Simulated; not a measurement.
Band offset of AlP/BeSe (110) on AlP by the potential line-up, from a (110) superlattice of 7 layers of AlP and 7 of BeSe (both in the zinc blende type), in-plane lattice that of AlP; the cell holds Al7P7Be7Se7. Offsets are the edge of BeSe less that of AlP.

Levels used, each named beside its values: PBE (plane waves to 420 eV, PAW); HSE06 (plane waves to 420 eV, PAW); HSE06 with spin-orbit coupling (plane waves to 420 eV, PAW). Geometries and values that name no level are of the first. Values not marked SOC have no spin–orbit coupling; PBE gaps are too small against experiment. Its k-point mesh 6×5×1, Fermi–Dirac width 0.01 eV. HSE06 ran on meshes of its own (4×3×1, 5×4×5, 5×4×6, 4×3×4 and others); its edges and gaps are taken over the mesh and over extra points off it, mostly where PBE has its edges.

| quantity (eV) | AlP | BeSe |
|---|---|---|
| valence edge over the bulk's mean potential (HSE06) | 2.187 | 0.813 |
| conduction edge over the same (HSE06) | 4.504 | 4.101 |

In the superlattice the mean electrostatic potential energy in BeSe lies +1.155 eV against that in AlP (PBE).

Question: Work out the offsets and the type of alignment.

Answer: Valence: 0.813 − (2.187) + (+1.155) = -0.22 eV. Conduction: 4.101 − (4.504) + (+1.155) = +0.75 eV. The junction is type I (straddling).
